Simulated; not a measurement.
The parent structure is LaAlO3 in the cubic perovskite structure (space group Pm-3m, No. 221).

```
LaAlO3
1.0
    3.81214     0.00000     0.00000
    0.00000     3.81214     0.00000
    0.00000     0.00000     3.81214
La Al O
1 1 3
Direct
  0.50000   0.50000   0.50000
  0.00000   0.00000   0.00000
  0.00000   0.50000   0.00000
  0.50000   0.00000   0.00000
  0.00000   0.00000   0.50000
```

Cartesian axes are those of the cell as printed.

Method: DFT with PBE, PAW potentials and a 420 eV plane-wave cutoff, spin-orbit coupling left out, earlier PAW set.

It is then changed as follows: uniaxial strain ε_zz = +3.76 %, all other strain components held at zero; the atoms relax in the strained cell.

Question: Predict the stress tensor and what it implies for the stiffness.

Answer: Stress of the strained cell less that of the base (GPa, compression positive):
```
  -4.22    0.00    0.00
   0.00   -4.22    0.00
   0.00    0.00  -10.41
```

Then −Δσ_ii/ε with ε = 0.0376 gives secant stiffness values (nonlinear terms included at this strain): C33 ≈ 277 GPa, C13 ≈ 112 GPa and C23 ≈ 112 GPa.

As a check, the harmonic strain energy −½ V₀ Δσ:ε is 14 meV/atom; the computed energy rise is 14 meV/atom.

Stability against distortions was not tested. Many cubic perovskites are stable only at high temperature; tilts and polar distortions were not tested.
